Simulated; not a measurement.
A 72-atom cell of N vacancy + H interstitial in epsilon TaN, charge 0, off equilibrium (a step of a relaxation). Level of theory: PBE, PAW (plane waves to 420 eV). 4×4×4 Γ-centred k-points, no spin polarisation. The relaxation began from host sites. No random moves were made, so the site's symmetry is held. Other starts of this defect can end lower.

```
72
Lattice="10.455 0.000 0.000 -5.227 9.054 0.000 0.000 0.000 8.764" Properties=species:S:1:pos:R:3 pbc="T T T"
Ta    -0.075     0.131     0.009
Ta     0.057     2.995     1.479
Ta     2.614     1.499     1.468
N      2.009    -0.003     0.011
N      1.616     2.749     0.004
Ta    -0.007     0.013     2.941
Ta     0.004     3.014     4.393
Ta     2.624     1.496     4.393
N     -1.027     1.779     2.963
N      2.045    -0.008     2.930
N      1.610     2.744     2.944
Ta    -0.012     0.020     5.861
Ta     0.039     2.995     7.307
Ta     2.610     1.502     7.312
N     -1.035     1.792     5.824
N      2.045    -0.008     5.857
N      1.608     2.741     5.836
Ta    -2.590     4.486     0.008
Ta    -2.623     7.539     1.468
Ta     0.000     6.024     1.468
N     -3.627     6.283     0.011
N     -0.534     4.489     0.008
N     -1.033     7.263     0.009
Ta    -2.605     4.512     2.925
Ta    -2.614     7.538     4.393
Ta    -0.001     6.031     4.393
N     -3.631     6.288     2.929
N     -0.560     4.527     2.941
N     -1.030     7.271     2.928
Ta    -2.606     4.513     5.857
Ta    -2.623     7.540     7.317
Ta     0.000     6.027     7.315
N     -3.632     6.290     5.854
N     -0.557     4.527     5.846
N     -1.030     7.273     5.858
Ta     5.221    -0.017     0.010
Ta     5.238     3.012     1.468
Ta     7.832     1.448     1.479
N      4.207     1.766     0.008
N      7.266    -0.025     0.004
N      6.834     2.707     0.008
Ta     5.227    -0.012     2.931
Ta     5.232     3.016     4.393
Ta     7.842     1.504     4.393
N      4.210     1.767     2.929
N      7.273    -0.023     2.944
N      6.813     2.748     2.941
Ta     5.231    -0.010     5.854
Ta     5.236     3.014     7.315
Ta     7.842     1.464     7.307
N      4.210     1.767     5.855
N      7.277    -0.023     5.836
N      6.813     2.746     5.846
Ta     2.632     4.524     0.010
Ta     2.622     7.540     1.468
Ta     5.237     6.041     1.468
N      1.594     6.293     0.008
N      4.681     4.526     0.009
N      4.225     7.313     0.011
Ta     2.624     4.521     2.931
Ta     2.620     7.529     4.393
Ta     5.234     6.033     4.393
N      1.592     6.292     2.929
N      4.673     4.527     2.928
N      4.211     7.279     2.930
Ta     2.620     4.519     5.854
Ta     2.622     7.545     7.312
Ta     5.236     6.042     7.317
N      1.592     6.291     5.855
N      4.671     4.528     5.858
N      4.212     7.279     5.857
H     -1.044     1.808     0.385
```

Question: Which atoms (counted from 1) feel the largest forces, and how much energy is released by the end of this relaxation?

Answer: 
```csv
atom,Fx,Fy,Fz,size (eV/Å)
H72,-0.06,0.10,-0.33,0.35
Ta38,0.04,0.11,0.02,0.12
Ta2,-0.12,0.02,0.02,0.12
```
Relaxation lowers the energy by 0.074 eV.
